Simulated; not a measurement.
Most stable of the computed structures of the (000-1) surface of 4H silicon carbide (C plane on top) against the chemical potentials. Δμ(H) counts from half an H2 molecule at 0 K; Δμ(Si) runs from -0.41 eV (C-rich) to 0 (Si-rich), a span set by the bulk's formation energy. Candidates: 2x2 C adatom at T1; (√3x√3)R30° Si adatom at T4; ideal C-terminated 1x1; 2x2 cell from a buckled start; 2x2 Si adatom at T1; 2x2 C adatom at H3; C trimer, 2x2; full Si adlayer on top sites; 2x2 C vacancy; CH3 on every top atom; 2x2 C adatom at T4; full C adlayer on top sites; (√3x√3)R30° C adatom at T4; (√3x√3)R30° C adatom at H3; Si trimer, 2x2; H on every top atom; 2x2 Si adatom at H3; 2x2 Si adatom at T4; (√3x√3)R30° Si adatom at H3. Reservoirs: Si: silicon, C: graphite. These are constructed structures in small cells; real faces may alloy, dewet or reconstruct in larger ones, and not all known structures of the face are among them. Slabs of four Si-C bilayers, Fermi-Dirac smearing of 0.025 eV. Bottom of the slabs: H caps. Relaxed from the named starts with such symmetry as they have, on meshes of like density; energies extrapolated to zero smearing; some of the candidates, among them the ideal 1x1, the C vacancy and the full adlayers, run with spin polarisation, the others without; no spin-orbit coupling, no U.

Level of theory: PBE (plane waves to 420 eV, PAW).

```
Δμ(H) (eV)    Δμ(Si) = -0.41 eV             Δμ(Si) = -0.31 eV             Δμ(Si) = -0.20 eV             Δμ(Si) = -0.10 eV              Δμ(Si) = 0.00 eV
----------  -------------------  ----------------------------  ----------------------------  ----------------------------  ----------------------------
-2.0        2x2 Si adatom at H3  full Si adlayer on top sites  full Si adlayer on top sites  full Si adlayer on top sites                           ___
-1.5        H on every top atom           H on every top atom           H on every top atom  full Si adlayer on top sites  full Si adlayer on top sites
-1.0        H on every top atom           H on every top atom                           ___           H on every top atom           H on every top atom
-0.5        H on every top atom           H on every top atom           H on every top atom           H on every top atom                           ___
0.0         H on every top atom           H on every top atom           H on every top atom           H on every top atom           H on every top atom
```

Task: Some entries are withheld; supply them.

Result: 
- -2.0, Δμ(Si) = 0.00 eV: full Si adlayer on top sites
- -1.0, Δμ(Si) = -0.20 eV: H on every top atom
- -0.5, Δμ(Si) = 0.00 eV: H on every top atom
